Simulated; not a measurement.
## Response to strain and stress in BeSe

Base system: BeSe in the zinc blende structure (space group F-43m, No. 216; a = 5.178 Å). Axes: x, y, z lie along the cube axes.

Strains are applied to the cell and any free atomic positions relax; under biaxial strain the out-of-plane vector relaxes too; under stress the whole cell relaxes.

All numbers come from PBE/PAW, no spin-orbit coupling.

Candidates:
(a) uniaxial stress, 5 GPa tension along z
(b) biaxial strain −2.97 %, plane normal [001], relaxed out of plane
(c) biaxial strain +3.68 %, plane normal [111], relaxed out of plane
(d) uniaxial strain ε_yy = +4.02 %
(e) biaxial strain +0.66 %, plane normal [111], relaxed out of plane

For the base:

- Band gap: 2.67 eV

Question: Order them by band gap, highest first.

Answer: (e) biaxial strain +0.66 %, plane normal [111], relaxed out of plane (2.65 eV), (d) uniaxial strain ε_yy = +4.02 % (2.60 eV), (c) biaxial strain +3.68 %, plane normal [111], relaxed out of plane (2.57 eV), (a) uniaxial stress, 5 GPa tension along z (2.49 eV), (b) biaxial strain −2.97 %, plane normal [001], relaxed out of plane (2.37 eV)

Beyond what the load breaks, stability against distortions was not tested.
